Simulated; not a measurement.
Start from MgSe in the rock salt structure (space group Fm-3m, No. 225).

```
MgSe
1.0
    0.00000     2.75402     2.75402
    2.75402     0.00000     2.75402
    2.75402     2.75402     0.00000
Mg Se
1 1
Direct
  0.00000   0.00000   0.00000
  0.50000   0.50000   0.50000
```

Cartesian axes are those of the cell as printed.

Calculations: plane-wave PAW DFT at the PBE level (unnamed code 420 eV), no spin-orbit coupling.

Strains are applied to the cell and any free atomic positions relax.

One change was made to it. Results:

The pressure (mean of the normal stresses, compression positive) grows by 2.09 GPa, from 0.01 GPa to 2.10 GPa; the electron mass changes from 0.48 mₑ along k, 0.24 mₑ across (at X) to 0.45 mₑ along k, 0.25 mₑ across (at X); the energy grows by 7.6 meV/atom.

Task: What was done to the base?
(A) uniaxial strain ε_zz = −1.50 %
(B) uniaxial strain ε_zz = +3.00 %
(C) uniaxial strain ε_zz = +2.00 %
(D) uniaxial strain ε_zz = −3.00 %
(E) uniaxial strain ε_zz = +0.50 %

Result: D, uniaxial strain ε_zz = −3.00 %. For comparison, the electron mass in the other runs: uniaxial strain ε_zz = +2.00 % gives 0.47 mₑ along k, 0.24 mₑ across (at X); uniaxial strain ε_zz = −1.50 % gives 0.47 mₑ along k, 0.24 mₑ across (at X); uniaxial strain ε_zz = +0.50 % gives 0.48 mₑ along k, 0.24 mₑ across (at X); uniaxial strain ε_zz = +3.00 % gives 0.46 mₑ along k, 0.24 mₑ across (at X).

The levels and masses belong to the bands next to the band gap. Masses are band curvatures over ±0.01 Å⁻¹ around the edge. Along k means along the line from Γ to the band edge. Stability against distortions was not tested.
